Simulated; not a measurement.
Cubic perovskite CsCaF₃

All values below come from PBE-D3(BJ) (PAW).

Run with plane-wave cutoff 500 eV, scalar-relativistic PAW data made under PBE.

Cell (relaxed at this level):

```yaml
crystal:
  lattice:
    - [4.54324, 0.00000, 0.00000]
    - [0.00000, 4.54324, 0.00000]
    - [0.00000, 0.00000, 4.54324]
  atoms:
    - { symbol: Cs, position: [0.00000, 0.00000, 0.00000] }
    - { symbol: Ca, position: [0.50000, 0.50000, 0.50000] }
    - { symbol: F, position: [0.50000, 0.00000, 0.50000] }
    - { symbol: F, position: [0.00000, 0.50000, 0.50000] }
    - { symbol: F, position: [0.50000, 0.50000, 0.00000] }
```

| Item | Value |
|---|---|
| equilibrium volume per atom | 18.76 Å³/atom |
| lattice parameter a | 4.543 Å |

Note: the relaxation could not lower the start's symmetry, so the cell can be a saddle point above a distorted one.

Spin–orbit coupling is not included.

The computed numbers hold no vibrational or temperature effects.

Cost on a shared machine: around 50 core-seconds (rough).

The program is a code for electronic structure.
